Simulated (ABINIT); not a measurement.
ABINIT run on LaH₃ (I4/mmm, 4 atoms in the cell): self-consistent single point.

Method: PBEsol, norm-conserving pseudopotentials (PseudoDojo nc-sr-04 PBEsol standard) (plane waves; ABINIT 10.0.3).

The change in words: lattice scaled by 0.98. Reference geometry:
```xyz
4
Lattice="-1.8955 1.8955 3.0858 1.8955 -1.8955 3.0858 1.8955 1.8955 -3.0858" Properties=species:S:1:pos:R:3 pbc="T T T"
La     0.0000     0.0000     0.0000
H      0.0000     1.8955     1.5429
H      1.8955     0.0000     1.5429
H      0.0000     0.0000     3.0858
```

Reference input (self-consistent single point, DFT, PBEsol, plane waves, norm-conserving pseudopotentials (PseudoDojo nc-sr-04 PBEsol standard)): pseudos = [La.upf, H.upf]; ecut = 55 Ha; occopt = 3; tsmear = 0.05 eV; ngkpt = 6 6 6; nshiftk = 1; shiftk = 0 0 0; potentials = PseudoDojo nc-sr-04 PBEsol standard; nband = 12; kptopt = 1; nstep = 80; tolvrs = 1e-11. This run's input differs from it in these lines:

```diff
@@ -3,7 +3,7 @@
 pseudos "La.upf, H.upf"
-acell 7.7242841342 7.7242841342 7.7242841342
+acell 7.5697991770 7.5697991770 7.5697991770
 rprim
-        -0.4637206072    0.4637206072    0.7549346971
-         0.4637206072   -0.4637206072    0.7549346971
-         0.4637206072    0.4637206072   -0.7549346971
+        -0.4637206376    0.4637206376    0.7549346597
+         0.4637206376   -0.4637206376    0.7549346597
+         0.4637206376    0.4637206376   -0.7549346597
 natom 4
@@ -14,5 +14,5 @@
          0.0000000000    0.0000000000    0.0000000000
-         0.0000000000    3.5819097288    2.9156650517
-         3.5819097288    0.0000000000    2.9156650517
-         0.0000000000    0.0000000000    5.8313301035
+        -0.0000000000    3.5102721012    2.8573518830
+         3.5102721012   -0.0000000000    2.8573518830
+         0.0000000000   -0.0000000000    5.7147037659
 ecut 55 Ha
```

Output, abridged:

```
--- !BeginCycle
solver: {iscf: 7, nstep: 80, nline: 4, wfoptalg: 0, }
tolerances: {tolvrs: 1.00E-11, }
...

     iter   Etot(hartree)      deltaE(h)  residm     vres2
 ETOT  1  -36.875232338809    -3.688E+01 9.394E-02 3.689E+02
 ETOT  2  -36.924595373140    -4.936E-02 9.904E-02 4.347E+01
 ETOT  3  -36.927391008387    -2.796E-03 7.873E-02 7.174E-01
 ETOT  4  -36.927570205593    -1.792E-04 5.151E-02 4.165E-03
 ETOT  5  -36.927608484276    -3.828E-05 3.662E-02 2.399E-02
   [... 25 lines left out ...]
 ETOT 31  -36.927631893053    -1.911E-12 2.236E-04 2.428E-11
 ETOT 32  -36.927631893053     3.908E-13 2.967E-04 3.023E-11
 ETOT 33  -36.927631893053    -9.237E-14 2.036E-04 1.747E-10
 ETOT 34  -36.927631893054    -1.116E-12 3.062E-04 4.577E-12
 At SCF step   34       vres2   =  4.58E-12 < tolvrs=  1.00E-11 =>converged.

 Cartesian components of stress tensor (hartree/bohr^3)
  sigma(1 1)= -1.08672864E-06  sigma(3 2)=  0.00000000E+00
  sigma(2 2)= -1.08672864E-06  sigma(3 1)=  0.00000000E+00
  sigma(3 3)=  3.64203480E-05  sigma(2 1)=  0.00000000E+00

 ----iterations are completed or convergence reached----

 reduced coordinates (array xred) for    4 atoms
       0.000000000000      0.000000000000      0.000000000000
       0.750000000000      0.250000000000      0.500000000000
       0.250000000000      0.750000000000      0.500000000000
       0.500000000000      0.500000000000      0.000000000000
 cartesian forces (eV/Angstrom) at end:
    1     -0.00000000000000    -0.00000000000000    -0.00000000000000
   [... lines left out ...]
 Fermi (or HOMO) energy (hartree) =   0.27952   Average Vxc (hartree)=  -0.39001
   [... lines left out ...]
total_energy        : -3.69276318930538E+01
total_energy_eV     : -1.00485196648267E+03
band_energy         : -2.95080157570184E+00
...

-Cartesian components of stress tensor (GPa)         [Pressure= -3.3586E-01 GPa]
- sigma(1 1)= -3.19726549E-02  sigma(3 2)=  0.00000000E+00
- sigma(2 2)= -3.19726549E-02  sigma(3 1)=  0.00000000E+00
- sigma(3 3)=  1.07152345E+00  sigma(2 1)=  0.00000000E+00

 Calculation completed.
```

The run converged in 34 iterations. Against the reference run the free energy goes down by 10.9 meV/atom, and the pressure goes from -4.80 to -0.34 GPa. The reference has a gap of 0.32 eV on the mesh. For this run no gap is given, since levels overlap or are partly filled. The smearing of 0.05 eV can partly fill levels across a small gap, so this alone doesn't show that the gap has closed.

The starting cell comes from a database of computed structures (which also holds hypothetical and non-ambient phases and stackings), without a prior relaxation at this level. Its lattice was rescaled by a random factor within 2.5 % of one. For this run, on top of that: lattice scaled by 0.98.

Cost on one core of a shared machine: roughly 3 min.
